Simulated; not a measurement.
GaCo with two functionals

The parent structure is GaCo in the CsCl type structure (space group Pm-3m, No. 221; a = 2.882 Å; non-magnetic).

(Cell as relaxed with PBE.)

Levels (PAW): PBE (420 eV, no spin-orbit coupling); PBEsol (420 eV, no SOC).

Each level relaxes its own structure.

```tsv
quantity	PBE	PBEsol
volume per atom	11.96 Å³	___
lattice parameter a	5.446 bohr	___
band gap	zero	___
```

Question: Given the PBE results, estimate those of PBEsol.

Answer: 
- volume per atom, PBEsol: 11.45 Å³
- lattice parameter a, PBEsol: 5.367 bohr
- band gap, PBEsol: zero

PBE's volume per atom lies 0.51 Å³ above PBEsol's (4.5 %); PBE's lattice parameter a lies 0.079 bohr above PBEsol's (1.5 %); the two agree on the band gap. Neither level is exact; PBEsol is the comparison here, not a measurement.

Whether these cells are dynamically stable was not tested. Starting moments died away, wholly or in part, for the base; another magnetic solution may exist. The final runs are not spin-polarised.
